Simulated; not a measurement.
Start of a relaxation of a zigzag WSe2 nanoribbon, N = 4, bare edges:

```
CELL_PARAMETERS angstrom
     21.00000     0.00000     0.00000
      0.00000    14.50000     0.00000
      0.00000     0.00000     3.32000
ATOMIC_POSITIONS crystal
  Se 0.27181 0.38690 0.00000
  Se 0.27181 0.61310 0.00000
  W  0.31743 0.50000 0.50000
  Se 0.40871 0.38690 0.50000
  Se 0.40871 0.61310 0.50000
  W  0.45433 0.50000 0.00000
  Se 0.54562 0.38690 0.00000
  Se 0.54562 0.61310 0.00000
  W  0.59124 0.50000 0.50000
  Se 0.68252 0.38690 0.50000
  Se 0.68252 0.61310 0.50000
  W  0.72819 0.50000 0.00000
```
Starting moments (μB, in the order of the record's atoms Se Se W Se Se W Se Se W Se Se W): -0.4 -0.4 -0.4 0.0 0.0 0.0 0.0 0.0 0.0 0.4 0.4 0.4.

The numbers are results of PBE (plane waves to 420 eV, PAW), not measurements. Mesh 1×1×20. Collinear spin, started with opposed moments. It repeats along c; a and b span vacuum. A hypothetical model, cut from the flat sheet. Values not marked SOC lack spin–orbit coupling. Fermi–Dirac width 0.05 eV. The two edges differ, and the field of the images 11 Å away isn't corrected. Atoms and the period are free.

### Question
What does it relax into, and how much energy is released?

### Answer
The free energy falls by 0.636 eV a period. The opposed moments aren't kept: about −0.1 μB stays on each Se of the Se edge, and the W edge ends with almost none.

```
CELL_PARAMETERS angstrom
     21.00000     0.00000     0.00000
      0.00000    14.50000     0.00000
      0.00000     0.00000     3.27263
ATOMIC_POSITIONS crystal
  Se 0.26714 0.39006 0.00000
  Se 0.26714 0.60994 0.00000
  W  0.31838 0.50000 0.50000
  Se 0.40908 0.38338 0.50000
  Se 0.40908 0.61662 0.50000
  W  0.45523 0.50000 0.00000
  Se 0.54740 0.38486 0.00000
  Se 0.54740 0.61514 0.00000
  W  0.59788 0.50000 0.50000
  Se 0.69164 0.37182 0.50000
  Se 0.69164 0.62818 0.50000
  W  0.70652 0.50000 0.00000
```
